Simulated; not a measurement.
Cost and result by functional for the adsorption energy of H on the 1x1 (100) surface of rock-salt TiC (cut with top plane C + Ti), one in a 2x2 cell, started at the site 'top C', in the program (plane waves, PAW). Single points on the PBE structure, on one kind of machine; costs are rough ratios of the slab run's core time (references not counted) to the cheapest single point. r2SCAN's cost holds its higher cutoff (500 against 420 eV). Differences are taken against r2SCAN for comparison alone: no measured value is at hand, so the table doesn't rank accuracy.

Host crystal: rock-salt TiC, a metal or without a clear band gap (PBE).

Model: 33-atom slab, 6.6 Å thick at the start under the adsorbate (thin: gaps and levels are the slab's own), 5x5x1 mesh, Fermi-Dirac 0.1 eV, dipole correction, 16 atoms held, the rest relaxed; held to the start's symmetry, so lower structures may exist; no spin, no spin-orbit, no U, no dispersion correction. At the end it is bonded to C. In PBE it is, or lies within 0.03 eV of, the lowest of the starts that converged. These notes are the PBE run's. Adsorption energies are against ½ H2(g). A negative adsorption energy means that the adsorbate is more stable on the surface than in its reference.

```
functional                     relative cost  adsorption energy (eV)  less r2SCAN (eV)
-----------------------------  -------------  ----------------------  ----------------
RPBE                                       1                   -0.32              0.19
r2SCAN                                     2                   -0.51              0.00
PBE (the relaxed run's value)              –                   -0.47              0.04
```

The values span 0.19 eV, while the single points' costs differ by a factor of roughly 2. Differences are of unrounded values.

The program is a first-principles code.
